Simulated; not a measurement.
A structure of MoTe2 on TiSe2 (TiSe2 octahedral (1T); MoTe2 trigonal-prismatic (1H); with Se of the lower layer towards Te of the upper; layers strained to one cell) off equilibrium:

```xyz
6
Lattice="3.4830 0.0000 0.0000 -1.7415 3.0163 0.0000 0.0000 0.0000 27.8200" Properties=species:S:1:pos:R:3 pbc="T T T"
Se     1.7415     1.0054     9.0000
Ti     0.0000     0.0000    10.5500
Se     0.0000     2.0109    12.1000
Te     1.7415     1.0054    15.2000
Mo     0.0000     0.0000    17.0100
Te     1.7415     1.0054    18.8200
```

Calculation: PBE (plane waves to 420 eV, PAW). No dispersion term, so the attraction between the layers is largely missing, and no spin–orbit coupling; the runs are not spin-polarised. Its k-point mesh 15×15×1, Fermi–Dirac width 0.05 eV. A dipole correction is on.

Task: What forces act on the atoms (eV/Å, in the order given)?

Result: 
```json
[
 {"atom": "Se1", "Fx": "0.000", "Fy": "0.000", "Fz": "-0.317"},
 {"atom": "Ti2", "Fx": "0.000", "Fy": "0.000", "Fz": "0.075"},
 {"atom": "Se3", "Fx": "0.000", "Fy": "0.000", "Fz": "0.074"},
 {"atom": "Te4", "Fx": "0.000", "Fy": "0.000", "Fz": "-0.184"},
 {"atom": "Mo5", "Fx": "0.000", "Fy": "0.000", "Fz": "-0.022"},
 {"atom": "Te6", "Fx": "0.000", "Fy": "0.000", "Fz": "0.373"}
]
```
